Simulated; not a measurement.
System: interstitial H in polar orthorhombic ZrO2 with all lengths changed by -1 % (charge state +1). All values below come from PBE, PAW (plane waves to 420 eV).

96-site cell at the strained lattice (strain from the relaxed PBE one, atoms relaxed), the Γ point alone, smearing 0.01 eV, spin-restricted, no finite-size correction. Static, classical nuclei. The host's phase is taken as given; its stability against other phases was not computed. The charge state is imposed; whether it is stable for some Fermi level was not computed. Sites that were not tried may lie lower.

Barriers: single points on a 2×2×2 k-point mesh shifted by half a step at the bands' geometries.

A. one H atom jumps by itself; the atom moves 2.70 Å along (-0.50, 0.12, 0.00) of the unit cell; the moving atom starts with neighbours O at 1.00, O at 1.74, O at 2.02 Å and ends with O at 1.00, O at 1.74, O at 2.02 Å; the start lies 0.20 eV above the lowest site run; saddle order not checked.
B. one H atom jumps by itself; the atom moves 1.31 Å along (0.19, 0.13, -0.11) of the unit cell; the moving atom starts with neighbours O at 0.98, O at 1.93 Å and ends with O at 1.00, O at 1.74, O at 2.02 Å; saddle order not checked.

### Question
Rank these by forward barrier (lowest first), as PBE, PAW gives it.

### Answer
B (0.40 eV), A (0.76 eV)
